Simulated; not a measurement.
Consider the following.

End structure of the (113) surface of silicon, 1 pair of surface atoms bonded, P on one of 4 surface atoms, no caps (bottom of the slab: built like the top, H on every dangling bond, free):

```
CELL_PARAMETERS angstrom
      7.73575     0.00000     0.00000
      1.93394     6.41414     0.00000
      0.00000     0.00000    31.50000
ATOMIC_POSITIONS crystal
  Si 0.08941 0.00943 0.30556
  Si 0.40360 0.00434 0.30484
  Si 0.40111 0.35563 0.31457
  Si 0.91910 0.36235 0.31506
  Si 0.13507 0.46718 0.35516
  Si 0.63731 0.44354 0.35126
  Si 0.53938 0.81003 0.36525
  Si 0.05073 0.82701 0.36760
  Si 0.27682 0.90674 0.40836
  Si 0.76901 0.91076 0.40332
  Si 0.68017 0.27249 0.41778
  Si 0.18273 0.27341 0.41943
  Si 0.41060 0.36389 0.45815
  Si 0.90687 0.36306 0.45773
  Si 0.81709 0.72891 0.46979
  Si 0.31903 0.72493 0.47267
  Si 0.54545 0.81818 0.51038
  Si 0.04545 0.81818 0.51038
  Si 0.95455 0.18182 0.52347
  Si 0.45455 0.18182 0.52347
  Si 0.68238 0.27146 0.56411
  Si 0.18026 0.27562 0.56109
  Si 0.09237 0.63687 0.57549
  Si 0.59515 0.63690 0.57642
  Si 0.82393 0.72822 0.61581
  Si 0.32071 0.72357 0.61501
  Si 0.22638 0.09125 0.62578
  Si 0.72590 0.09070 0.63079
  Si 0.95496 0.19524 0.66789
  Si 0.44829 0.16432 0.66897
  Si 0.37257 0.52752 0.67939
  Si 0.87322 0.56223 0.68290
  P  0.11295 0.62428 0.72143
  Si 0.58515 0.65021 0.71755
  Si 0.41851 0.99636 0.73465
  Si 0.14895 0.94147 0.71059
  H  0.04217 0.91467 0.26558
  H  0.49114 0.91340 0.26386
  H  0.37045 0.46827 0.27265
  H  0.89305 0.47542 0.27320
```

Set-up: 40 atoms, 15.3 Å thick at the start with caps and adatoms; mesh 4x5x1; 0.025 eV smearing; dipole correction on; 4 atoms held, the rest relaxed; no symmetry held; spin-polarised, ending with about 1.0 μB a cell; orders that need a larger cell were not tried, no spin-orbit, no U. In PBE it is, or lies within 0.01 eV a 1x1 cell of, the lowest of the 2 structures of its composition computed so far; larger cells were not tried.

**Question.** Give the highest filled level below the top vacuum level at the level PBE.

**Answer.** 4.75 eV

**Question.** Give the gap of the slab on its k-mesh at the level PBE.

**Answer.** 0.28 eV
